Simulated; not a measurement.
A structure of fcc Pb (0 0 1) on tetragonal ZrO2 (0 0 1) (film strained to the substrate, started from cuts of the bulks and a machine-learned relaxation; slabs Zr6O10 and Pb4, which can lie off the formulas) off equilibrium:

```
CELL_PARAMETERS angstrom
      3.62105     0.00000     0.01070
      0.00000     3.62105    -0.00204
     -0.22404    -0.61837    25.00358
ATOMIC_POSITIONS crystal
  Zr 0.50694 0.50269 0.04407
  Zr 0.01409 0.02173 0.14644
  O  0.00975 0.51387 0.10263
  O  0.50834 0.01125 0.08604
  Zr 0.51856 0.54214 0.25132
  Zr 0.02465 0.06032 0.35660
  O  0.01671 0.53403 0.20851
  O  0.02380 0.55272 0.31347
  O  0.51558 0.03090 0.19063
  O  0.52311 0.04962 0.29474
  Zr 0.52808 0.57738 0.46143
  Zr 0.02942 0.09414 0.56388
  O  0.02611 0.56988 0.41763
  O  0.02665 0.58858 0.52243
  O  0.52627 0.06649 0.39973
  O  0.52585 0.08480 0.50564
  Pb 0.99134 0.87238 0.75684
  Pb 0.53985 0.36064 0.65757
  Pb 0.99723 0.92151 0.95794
  Pb 0.48907 0.39437 0.85903
```

Level of theory: PBE (plane waves to 420 eV, PAW). Spin–orbit coupling is left out; the runs are not spin-polarised. Its k-point mesh 9×9×1, Fermi–Dirac width 0.05 eV.

Q: What forces act on the atoms (eV/Å, in the order given), and what is the pressure?

A: 
```
atom      Fx      Fy      Fz
----  ------  ------  ------
Zr1   -0.015  -0.005   0.926
Zr2   -0.001  -0.008   0.173
O3    -0.015  -0.012  -0.177
O4     0.010  -0.153  -0.120
Zr5   -0.006  -0.004   0.248
Zr6   -0.009  -0.003  -0.236
O7     0.011   0.002  -0.072
O8     0.003   0.000   0.168
O9    -0.004  -0.004  -0.464
O10   -0.011  -0.004  -0.161
Zr11   0.002  -0.008  -0.083
Zr12   0.044   0.047  -1.179
O13    0.002  -0.003   0.456
O14    0.012  -0.291   0.355
O15   -0.009   0.008   0.041
O16    0.029  -0.035   0.060
Pb17  -0.019  -0.049   0.250
Pb18  -0.090   0.339   0.180
Pb19   0.026   0.196  -0.095
Pb20   0.041  -0.013  -0.270
```

Pressure: -1.42 GPa.
